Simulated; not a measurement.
# CaS: energy against strain

CaS (rock salt, Fm-3m, 23.296 Å³/atom at rest) under an equal strain ε in the (001) plane with the normal axis free, as in a coherent film. PBE in a plane-wave DFT program (PAW, default set), 420 eV, 10×10×10 Γ-centred mesh, Fermi-Dirac smearing 0.05 eV; ions are relaxed within the symmetry of each cell.

Here s stands for strain and y for E less E0.

```csv
strain (%),E less E0 (meV/atom)
-1.50,4.76
-1.00,2.07
-0.50,0.50
0.00,0.00
0.50,0.50
1.00,1.94
1.50,4.28
3.00,?
```

Taking a parabola for y over the 7 complete rows: Least squares gives y = -0.002 - 0.1214·s + 2.0095·s². Residuals (row less fit): 0.059, -0.059, -0.061, 0.002, 0.060, 0.054, -0.057; standard error 0.072 (degrees of freedom: 4). Twice the quadratic coefficient over the volume, 2 × 2.0095 meV × 10⁴ × 0.1602 / 23.296 Å³, is twice the biaxial elastic modulus of this plane = 276 ± 4 GPa.

### Question
What does the fit predict for y at s = 3.00, and how far is the calculated value from it?

### Answer
y = -0.002 - 0.1214 × 3.0 + 2.0095 × 3.0² = 17.719 meV/atom. The calculation gives 16.08 meV/atom, 1.639 meV/atom below the prediction (10.2 % of the range of y in the table). The row lies outside the fitted rows, so this is an extrapolation. From the scatter of the fitted rows alone, a prediction at this place has a standard error of 0.273 meV/atom, so the miss is 6.0 times that.

One order more, fitted to all 13 runs of the series, follows each within 0.02, so the miss is the next term of a smooth law. Rows are the converged runs of the series near zero and its far end; series whose fitted rows scatter by over a few per cent of the range, as at a crossing or softening among them, aren't shown in this form. Most that stay on the fit to the last digits aren't either.
